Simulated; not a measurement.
Base system: ZnSiP$_{2}$ in the chalcopyrite structure (space group I-42d, No. 122; a = 5.419 Å, c = 10.540 Å). Axes: x, y, z lie along a, b, c of the conventional cell.

Calculations: DFT with PBE, PAW potentials and a 420 eV plane-wave cutoff, scalar-relativistic without spin-orbit coupling.

Strains are applied to the cell and any free atomic positions relax.

One change was made to it. Results:

| quantity | base | after |
|---|---|---|
| band gap | 1.36 eV | 1.26 eV |
| energy relative to the base (free energy F) | 0 meV/atom | +7.5 meV/atom |
| shortest interatomic distance | 227.2 pm | 225.1 pm |

Task: What was done to the base?
(A) uniaxial strain ε_xx = −3.00 %
(B) uniaxial strain ε_xx = −0.75 %
(C) uniaxial strain ε_xx = −1.50 %
(D) uniaxial strain ε_xx = −2.25 %

Result: A, uniaxial strain ε_xx = −3.00 %. For comparison, the band gap in the other runs: uniaxial strain ε_xx = −2.25 % gives 1.32 eV; uniaxial strain ε_xx = −1.50 % gives 1.36 eV; uniaxial strain ε_xx = −0.75 % gives 1.37 eV.

Stability against distortions was not tested.
